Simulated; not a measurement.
A structure of (Si,Ge) alloy cell Ge7Si (hexagonal diamond (lonsdaleite) start) off equilibrium:

```yaml
crystal:
  lattice:
    - [2.01952, -10.49880, -6.61227]
    - [-2.01997, 10.49805, -6.61122]
    - [10.10211, 3.50046, 6.61228]
  atoms:
    - { symbol: Ge, position: [0.63690, 0.47159, 0.16780] }
    - { symbol: Si, position: [0.38225, 0.59248, 0.04031] }
    - { symbol: Ge, position: [0.88543, 0.09790, 0.03789] }
    - { symbol: Ge, position: [0.38677, 0.09349, 0.54282] }
    - { symbol: Ge, position: [0.63569, 0.71872, 0.41519] }
    - { symbol: Ge, position: [0.13574, 0.21890, 0.41615] }
    - { symbol: Ge, position: [0.38277, 0.84164, 0.29013] }
    - { symbol: Ge, position: [0.88599, 0.34527, 0.28710] }
    - { symbol: Ge, position: [0.13577, 0.96963, 0.16787] }
    - { symbol: Ge, position: [0.63701, 0.21685, 0.92012] }
    - { symbol: Ge, position: [0.38585, 0.34372, 0.79283] }
    - { symbol: Ge, position: [0.64023, 0.97000, 0.66944] }
    - { symbol: Ge, position: [0.13511, 0.46876, 0.66640] }
    - { symbol: Si, position: [0.88772, 0.59524, 0.54228] }
    - { symbol: Ge, position: [0.13038, 0.71292, 0.91652] }
    - { symbol: Ge, position: [0.88628, 0.84693, 0.79244] }
    - { symbol: Ge, position: [0.36593, 0.03226, 0.33419] }
    - { symbol: Ge, position: [0.11293, 0.15662, 0.20666] }
    - { symbol: Ge, position: [0.60849, 0.65527, 0.20363] }
    - { symbol: Ge, position: [0.11143, 0.65530, 0.70751] }
    - { symbol: Ge, position: [0.36523, 0.28124, 0.58388] }
    - { symbol: Ge, position: [0.86409, 0.77791, 0.58232] }
    - { symbol: Ge, position: [0.11358, 0.40574, 0.45737] }
    - { symbol: Ge, position: [0.61352, 0.90542, 0.45798] }
    - { symbol: Ge, position: [0.86794, 0.53607, 0.33692] }
    - { symbol: Ge, position: [0.36269, 0.77701, 0.08129] }
    - { symbol: Ge, position: [0.11462, 0.90459, 0.95911] }
    - { symbol: Ge, position: [0.36397, 0.53131, 0.83663] }
    - { symbol: Si, position: [0.86514, 0.03134, 0.83348] }
    - { symbol: Ge, position: [0.61622, 0.15633, 0.71075] }
    - { symbol: Si, position: [0.86692, 0.28434, 0.08173] }
    - { symbol: Ge, position: [0.61558, 0.40515, 0.95943] }
    - { symbol: Ge, position: [0.55498, 0.22194, 0.33533] }
    - { symbol: Ge, position: [0.30123, 0.34529, 0.20676] }
    - { symbol: Ge, position: [0.80099, 0.84402, 0.20645] }
    - { symbol: Ge, position: [0.30451, 0.84638, 0.71201] }
    - { symbol: Ge, position: [0.55445, 0.47038, 0.58411] }
    - { symbol: Ge, position: [0.05189, 0.96743, 0.58244] }
    - { symbol: Ge, position: [0.30047, 0.59416, 0.45594] }
    - { symbol: Ge, position: [0.80091, 0.09429, 0.45641] }
    - { symbol: Si, position: [0.05234, 0.71920, 0.33450] }
    - { symbol: Ge, position: [0.54871, 0.96765, 0.07963] }
    - { symbol: Ge, position: [0.30635, 0.09223, 0.95934] }
    - { symbol: Ge, position: [0.55260, 0.71812, 0.83398] }
    - { symbol: Ge, position: [0.05021, 0.21649, 0.83396] }
    - { symbol: Ge, position: [0.80569, 0.34736, 0.71326] }
    - { symbol: Si, position: [0.04634, 0.46682, 0.08029] }
    - { symbol: Ge, position: [0.80667, 0.59227, 0.95994] }
    - { symbol: Ge, position: [0.44835, 0.28218, 0.16698] }
    - { symbol: Ge, position: [0.19471, 0.40957, 0.04104] }
    - { symbol: Ge, position: [0.69836, 0.90881, 0.04014] }
    - { symbol: Ge, position: [0.19690, 0.90317, 0.53977] }
    - { symbol: Ge, position: [0.44770, 0.53149, 0.41655] }
    - { symbol: Ge, position: [0.94692, 0.03038, 0.41630] }
    - { symbol: Ge, position: [0.18922, 0.65228, 0.28645] }
    - { symbol: Ge, position: [0.69699, 0.15671, 0.28838] }
    - { symbol: Ge, position: [0.94925, 0.77960, 0.16994] }
    - { symbol: Si, position: [0.44910, 0.03101, 0.91703] }
    - { symbol: Ge, position: [0.19783, 0.15403, 0.79275] }
    - { symbol: Ge, position: [0.44801, 0.78081, 0.66666] }
    - { symbol: Ge, position: [0.94703, 0.28018, 0.66685] }
    - { symbol: Ge, position: [0.70394, 0.41109, 0.54440] }
    - { symbol: Si, position: [0.94875, 0.52828, 0.92017] }
    - { symbol: Ge, position: [0.70039, 0.65644, 0.79409] }
```

Method: PBE (plane waves to 420 eV, PAW). Scalar-relativistic, without spin–orbit coupling. Its k-point mesh 3×3×2, Fermi–Dirac width 0.01 eV.

### Question
What forces act on the atoms (eV/Å, in the order given), and what is the pressure?

### Answer
| atom | Fx | Fy | Fz |
|---|---|---|---|
| Ge1 | 0.005 | -0.011 | 0.053 |
| Si2 | 0.003 | 0.018 | 0.043 |
| Ge3 | 0.001 | 0.025 | 0.055 |
| Ge4 | -0.005 | -0.004 | 0.056 |
| Ge5 | -0.007 | -0.002 | 0.068 |
| Ge6 | -0.008 | 0.007 | 0.064 |
| Ge7 | -0.008 | -0.017 | 0.060 |
| Ge8 | -0.016 | -0.025 | 0.053 |
| Ge9 | -0.010 | -0.019 | 0.063 |
| Ge10 | 0.021 | -0.012 | 0.047 |
| Ge11 | 0.005 | 0.013 | 0.054 |
| Ge12 | 0.019 | 0.001 | 0.056 |
| Ge13 | 0.011 | 0.012 | 0.056 |
| Si14 | 0.000 | 0.006 | 0.041 |
| Ge15 | 0.016 | -0.008 | 0.054 |
| Ge16 | 0.008 | 0.015 | 0.047 |
| Ge17 | -0.010 | -0.006 | -0.062 |
| Ge18 | -0.011 | -0.013 | -0.052 |
| Ge19 | -0.015 | -0.001 | -0.043 |
| Ge20 | -0.015 | 0.023 | -0.061 |
| Ge21 | 0.005 | -0.012 | -0.070 |
| Ge22 | 0.020 | -0.023 | -0.055 |
| Ge23 | 0.002 | 0.003 | -0.056 |
| Ge24 | 0.009 | 0.010 | -0.054 |
| Ge25 | -0.004 | -0.003 | -0.046 |
| Ge26 | -0.010 | -0.005 | -0.055 |
| Ge27 | -0.004 | -0.003 | -0.070 |
| Ge28 | 0.012 | 0.027 | -0.050 |
| Si29 | -0.003 | 0.014 | -0.048 |
| Ge30 | 0.009 | 0.001 | -0.060 |
| Si31 | 0.001 | -0.001 | -0.021 |
| Ge32 | -0.003 | -0.013 | -0.056 |
| Ge33 | 0.001 | -0.007 | 0.057 |
| Ge34 | -0.004 | -0.008 | 0.054 |
| Ge35 | -0.020 | -0.012 | 0.065 |
| Ge36 | 0.010 | 0.013 | 0.061 |
| Ge37 | 0.007 | 0.004 | 0.064 |
| Ge38 | 0.022 | -0.013 | 0.061 |
| Ge39 | 0.011 | 0.022 | 0.056 |
| Ge40 | -0.008 | 0.022 | 0.063 |
| Si41 | 0.003 | -0.006 | 0.035 |
| Ge42 | -0.025 | 0.012 | 0.035 |
| Ge43 | -0.022 | -0.016 | 0.062 |
| Ge44 | 0.002 | -0.007 | 0.067 |
| Ge45 | 0.004 | -0.012 | 0.059 |
| Ge46 | 0.012 | 0.022 | 0.046 |
| Si47 | 0.011 | -0.001 | 0.011 |
| Ge48 | -0.011 | -0.011 | 0.047 |
| Ge49 | -0.009 | -0.006 | -0.055 |
| Ge50 | 0.018 | 0.006 | -0.049 |
| Ge51 | 0.007 | -0.003 | -0.063 |
| Ge52 | -0.015 | -0.023 | -0.051 |
| Ge53 | -0.013 | 0.008 | -0.060 |
| Ge54 | -0.010 | 0.002 | -0.065 |
| Ge55 | -0.005 | -0.002 | -0.051 |
| Ge56 | -0.005 | -0.004 | -0.066 |
| Ge57 | 0.019 | 0.000 | -0.051 |
| Si58 | 0.003 | -0.003 | -0.023 |
| Ge59 | 0.008 | 0.007 | -0.056 |
| Ge60 | 0.005 | 0.011 | -0.059 |
| Ge61 | 0.002 | 0.000 | -0.049 |
| Ge62 | -0.008 | -0.015 | -0.055 |
| Si63 | -0.013 | 0.007 | -0.045 |
| Ge64 | 0.007 | 0.015 | -0.056 |

Pressure: -0.03 GPa.
